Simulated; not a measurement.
Consider a (001) superlattice of 4 unit cells of SrTiO3 and 4 of BaTiO3 (both in the cubic perovskite type), in-plane lattice that of KTaO3; the cell holds Sr4O24Ti8Ba4 (BaTiO3 held in this type, which need not be the stable form; untilted and non-polar, as the cell's symmetry holds it, where a distortion can lie lower). Offsets are the edge of BaTiO3 less that of SrTiO3.

Methods: PBE (plane waves to 420 eV, PAW); r2SCAN (plane waves to 500 eV, PAW); HSE06 (plane waves to 420 eV, PAW). Geometries and values that name no level are of the first. Spin–orbit coupling is left out; the runs are not spin-polarised; PBE gaps are too small against experiment. Its k-point mesh 6×6×1, Fermi–Dirac width 0.01 eV. HSE06 ran on meshes of its own (4×4×1, 5×5×5); its edges and gaps are taken over the mesh and over extra points off it, mostly where PBE has its edges.

Predict its period, gap and band alignment.


```
Property                                                                                  Result
-------------------------------------------------------------------------  ---------------------
period                                                                                   31.60 Å
in-plane lattice vector                                                                  4.025 Å
strain of bulk SrTiO3 held on this lattice, in plane and along the normal  +2.24 %, then -1.30 %
PBE gap of the superlattice over the mesh and listed points off it                       1.72 eV
HSE06 gap of the superlattice over the mesh and listed points off it                     3.10 eV
r2SCAN gap of the superlattice over the mesh and listed points off it                    2.06 eV
valence offset, BaTiO3 less SrTiO3 (PBE)                                                -0.10 eV
conduction offset, BaTiO3 less SrTiO3 (PBE)                                             -0.06 eV
valence offset, BaTiO3 less SrTiO3 (HSE06 edges on the PBE line-up)                     -0.10 eV
conduction offset, BaTiO3 less SrTiO3 (HSE06 edges on the PBE line-up)                  -0.11 eV
alignment (HSE06 edges on the PBE line-up)                                   type II (staggered)
valence offset with the HSE06 line-up                                                   -0.11 eV
conduction offset with the HSE06 line-up                                                -0.12 eV
valence offset (r2SCAN)                                                                 -0.11 eV
conduction offset (r2SCAN)                                                              -0.08 eV
alignment (r2SCAN)                                                           type II (staggered)
```
